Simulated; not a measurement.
## Pressure series in Mo

Base system: Mo in the bcc (W type) structure (space group Im-3m, No. 229; a = 3.161 Å).

Cell and atoms are relaxed at each pressure.

All numbers come from Kohn–Sham DFT with the PBE functional, run with PAW and 420 eV plane waves, without spin-orbit coupling.

Two rows of this table had their results exchanged by mistake.

| pressure | volume per atom (Å³) | shortest distance (Å) | band gap |
|---|---|---|---|
| P = −2 GPa | 14.85 | 2.682 | zero |
| P = −1 GPa | 15.85 | 2.741 | zero |
| P = 1.8 GPa | 15.68 | 2.731 | zero |
| P = 4.2 GPa | 15.54 | 2.723 | zero |
| P = 9 GPa | 15.28 | 2.708 | zero |
| P = 18 GPa | 15.91 | 2.744 | zero |
| P = 30 GPa | 14.36 | 2.652 | zero |
| P = 45 GPa | 13.85 | 2.620 | zero |
| P = 60 GPa | 13.40 | 2.592 | zero |

Task: Which two?

Result: The rows for P = −2 GPa and P = 18 GPa: the volume has to fall steadily with pressure, so 15.91 Å³ belongs to P = −2 GPa and 14.85 Å³ to P = 18 GPa.

No symmetry-breaking start was tried, so stability is untested. Real Mo is known to stay bcc over this whole pressure range.
